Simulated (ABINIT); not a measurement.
Worked example: self-consistent single point of Be (P1, 4 atoms in the cell) in ABINIT.

Level of theory: PBE, norm-conserving pseudopotentials (PseudoDojo nc-sr-05 PBE standard) (plane waves; ABINIT).

The change in words: atoms moved at random. Reference geometry:
```
Be
1.0
    2.32154     0.00000     0.00000
   -1.16077     2.01052     0.00000
    0.00000     0.00000     7.46958
Be
4
Direct
  0.00000   0.00000   0.00000
  0.00000   0.00000   0.50000
  0.33333   0.66667   0.25000
  0.66667   0.33333   0.75000
```

Reference input (self-consistent single point, DFT, PBE, plane waves, norm-conserving pseudopotentials (PseudoDojo nc-sr-05 PBE standard)): pseudos = [Be.upf]; ecut = 44 Ha; occopt = 7; tsmear = 0.272 eV; ngkpt = 16 16 5; nshiftk = 1; shiftk = 0 0 0; potentials = PseudoDojo nc-sr-05 PBE standard; nband = 13; kptopt = 1; nstep = 50; toldfe = 1e-09 Ha. This run's input differs from it in these lines:

```diff
@@ -5,4 +5,4 @@
 rprim
-         4.3870822590    0.0000000203    0.0000000000
-        -2.1935411470    3.7993246746    0.0000000000
+         4.3870823463    0.0000000000    0.0000000000
+        -2.1935411731    3.7993246092    0.0000000000
          0.0000000000    0.0000000000   14.1154661352
@@ -13,6 +13,6 @@
 xred
-         0.0000000000    0.0000000000    0.0000000000
-         0.0000000000    0.0000000000    0.5000000000
-         0.3333333333    0.6666666667    0.2500000000
-         0.6666666667    0.3333333333    0.7500000000
+         0.0158750000    0.0100400000    0.9980540000
+         0.9908840000    0.9920920000    0.5068970000
+         0.3120790000    0.6527740000    0.2528510000
+         0.6811630000    0.3450950000    0.7421980000
 ecut 44
```

Output, abridged:

```
--- !BeginCycle
solver: {iscf: 7, nstep: 50, nline: 4, wfoptalg: 0, }
tolerances: {toldfe: 1.00E-09, }
...

     iter   Etot(hartree)      deltaE(h)  residm     vres2
 ETOT  1  -55.764237752058    -5.576E+01 1.663E-01 1.365E+02
 ETOT  2  -55.809898531969    -4.566E-02 2.893E-02 6.265E+00
 ETOT  3  -55.810026192599    -1.277E-04 9.788E-03 3.513E-02
 ETOT  4  -55.810026931341    -7.387E-07 1.050E-03 1.659E-04
 ETOT  5  -55.810026935174    -3.833E-09 8.842E-04 4.386E-06
 ETOT  6  -55.810026935276    -1.023E-10 1.637E-03 1.335E-08
 ETOT  7  -55.810026935277    -3.482E-13 4.770E-04 3.022E-10
 At SCF step    7, etot is converged :
  for the second time, diff in etot=  3.482E-13 < toldfe=  1.000E-09

 Cartesian components of stress tensor (hartree/bohr^3)
  sigma(1 1)=  2.92789300E-04  sigma(3 2)=  6.26445633E-06
  sigma(2 2)=  2.60024671E-04  sigma(3 1)=  5.11100894E-06
  sigma(3 3)=  4.04302907E-04  sigma(2 1)=  1.70878896E-05

 ----iterations are completed or convergence reached----

 reduced coordinates (array xred) for    4 atoms
       0.015875000000      0.010040000000      0.998054000000
       0.990884000000      0.992092000000      0.506897000000
       0.312079000000      0.652774000000      0.252851000000
       0.681163000000      0.345095000000      0.742198000000
 cartesian forces (eV/Angstrom) at end:
    1     -0.09013617769928    -0.06996345014943    -0.01330951911726
   [... lines left out ...]
 Fermi (or HOMO) energy (eV) =   6.51423   Average Vxc (eV)= -10.76987
   [... lines left out ...]
total_energy        : -5.58100269352767E+01
total_energy_eV     : -1.51866806617275E+03
band_energy         : -2.70876336043440E+01
...

-Cartesian components of stress tensor (GPa)         [Pressure= -9.3864E+00 GPa]
- sigma(1 1)=  8.61415717E+00  sigma(3 2)=  1.84306637E-01
- sigma(2 2)=  7.65018866E+00  sigma(3 1)=  1.50371049E-01
- sigma(3 3)=  1.18950002E+01  sigma(2 1)=  5.02742983E-01

 Calculation completed.
```

The run converged in 7 iterations. Against the reference run the free energy rises by 8.2 meV/atom, the pressure goes from -9.72 to -9.39 GPa and the largest force goes from 0.000 to 0.525 eV/Å.

The starting cell was generated: these elements placed on a structure prototype, without a prior relaxation; it need not be a known phase or ordering of this composition. Its lattice was rescaled by a random factor within 2.5 % of one. For this run, on top of that: atoms moved at random. With a pressure of about -9 GPa the cell is away from its equilibrium volume at this level.

Cost on one core of a shared machine: roughly 6 min.
